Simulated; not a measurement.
A structure of MoSe2 on TaS2 (TaS2 trigonal-prismatic (1H); MoSe2 trigonal-prismatic (1H); facing Se atop S, which symmetry holds and which is mostly a maximum against sliding; layers strained to one cell) off equilibrium:

```
CELL_PARAMETERS angstrom
      3.31285     0.00000     0.00000
     -1.65642     2.86901     0.00000
      0.00000     0.00000    27.58000
ATOMIC_POSITIONS crystal
  S  0.66667 0.33333 0.32632
  Ta 0.33333 0.66667 0.38325
  S  0.66667 0.33333 0.44017
  Se 0.66667 0.33333 0.55257
  Mo 0.33333 0.66667 0.61313
  Se 0.66667 0.33333 0.67368
```

Computed with PBE+D3(BJ) (plane waves to 420 eV, PAW). Scalar-relativistic, without spin–orbit coupling; the runs are not spin-polarised. Its k-point mesh 15×15×1, Fermi–Dirac width 0.05 eV. A dipole correction is on.

Question: What forces act on the atoms (eV/Å, in the order given)?

Answer: 
```json
[
 {"atom": "S1", "Fx": "0.000", "Fy": "0.000", "Fz": "-0.070"},
 {"atom": "Ta2", "Fx": "0.000", "Fy": "0.000", "Fz": "0.238"},
 {"atom": "S3", "Fx": "0.000", "Fy": "0.000", "Fz": "-0.491"},
 {"atom": "Se4", "Fx": "0.000", "Fy": "0.000", "Fz": "0.439"},
 {"atom": "Mo5", "Fx": "0.000", "Fy": "0.000", "Fz": "-0.041"},
 {"atom": "Se6", "Fx": "0.000", "Fy": "0.000", "Fz": "-0.076"}
]
```
